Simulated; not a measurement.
Consider the energy of the free Be(0001) sheet (cell A) over Be (hcp, P6₃/mmc). Reaction: Be (hcp) → cell A. The sign is products less reactants. The value is per atom of the right-hand side.

Cell A: a sheet of composition Be laid out as a (0001) plane of Be (hcp, P6₃/mmc), 1 atom, hexagonal cell of 2.26 Å (4.4 Å²), symmetry P6/mmm, 0.0 Å thick under 16 Å of vacuum, in-plane vectors held at the crystal's; planes from bottom to top: Be; all atoms within 0.5 Å of the crystal's sites, so no reconstruction; a model cell; spin state with PBE: run without spin, k-point mesh 24×24×1.
```
Be
1.0
    2.26413     0.00000     0.00000
   -1.13207     1.96080     0.00000
    0.00000     0.00000    16.00000
Be
1
Cartesian
  0.00000   0.00000   8.00000
```

Reference: Be (hcp, P6₃/mmc), 2 atoms in the cell, a perfect crystal on lattice vectors that match the other cells', k-point mesh 24×24×13 on the run's own vectors.

Plane-wave PAW calculations with the program, its default PAW set, cutoff 420 eV, 500 eV for r2SCAN. The structures are at rest with PBE, within the held lattices; other levels are single points on them. Neutral cells; Fermi-Dirac smearing of at most 0.10 eV in the solids, energies taken to zero width. The lattices are those relaxed with PBE or held as stated, so at other levels the solids can be strained, which adds to the spread. A dispersion term (D3(BJ), or D4 for r2SCAN) was computed beside these levels and is taken off wherever the name lacks it. No zero-point or thermal terms. Cell A holds one atom, so it has no inner positions to relax; buckling or other distortions would need a larger cell and weren't tried.

**Question.** Predict the value from PBE.

**Answer.** 868 meV/atom, for Be (hcp) → cell A.

**Question.** List the value at the remaining levels and say how far they part.

**Answer.** 
```csv
Functional,value (meV/atom),less PBE
r2SCAN,898,30
```

The levels span 30 meV/atom, from PBE (868) to r2SCAN (898).
